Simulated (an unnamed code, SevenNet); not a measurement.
For quartz-high SiO2 (high-temperature phase), the machine-learned potential SevenNet-0 (trained on PBE and PBE+U data) gives:

| Property | Value |
|---|---|
| lattice constant a | 5.106 Å |
| lattice parameter c | 5.588 Å |

Task: What does PBE0 in the unnamed code (PAW) give for the same quantities?

Result: 
- lattice constant a: 5.063 Å (drops by 0.8 %)
- lattice parameter c: 5.541 Å (decreases by 0.8 %)

Changes are worked out from the printed values.

Unless a cell is named, each level is at its own relaxed cell (SevenNet-0 14.02, PBE0 13.67 Å³/atom).

Caveats: symmetry holds this phase in the static calculation, where it need not be a minimum (PBE0). The unnamed code's density-functional and Hartree–Fock values are scalar-relativistic unless marked +SOC, with PAW data made under PBE.

The unnamed code is a first-principles code.
